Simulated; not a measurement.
# A single hop of interstitial Li in zinc-blende ZnTe, charge state +1

Consider interstitial Li in zinc-blende ZnTe, charge state +1. Computed with PBE, PAW (plane waves to 420 eV).

64-site cell at the relaxed PBE lattice, one k-point at (0.250, 0.250, 0.250), smearing 0.01 eV, spin-restricted, no finite-size correction. No zero-point or tunnelling terms. Spin-orbit coupling is left out. The charge state is imposed; whether it is stable for some Fermi level was not computed. Sites that were not tried may lie lower.

Barriers: single points on a 2×2×2 k-point mesh shifted by half a step at the bands' geometries.

| Route | Start site over the lowest site run (eV) | Hop (Å) | Forward barrier (eV) | Backward barrier (eV) | Neighbours at the start | Neighbours at the saddle | Saddle order | Forward, on the band's own sampling (eV) |
|---|---|---|---|---|---|---|---|---|
| one Li atom jumps by itself | 0.00 | 2.64 | 0.30 | 0.28 | 3 Te at 3.07, 2 Te at 3.08, Te at 3.09; 3 Zn at 2.80, Zn at 2.82 Å | 3 Te at 2.62; 3 Zn at 2.72 Å | not checked, on a symmetry element | 0.28 |

Paths come from climbing-image nudged elastic band runs.  A band can be held on a symmetry element, so unchecked saddle points there may be too high.

The whole set of runs took very roughly 4 core-hours.
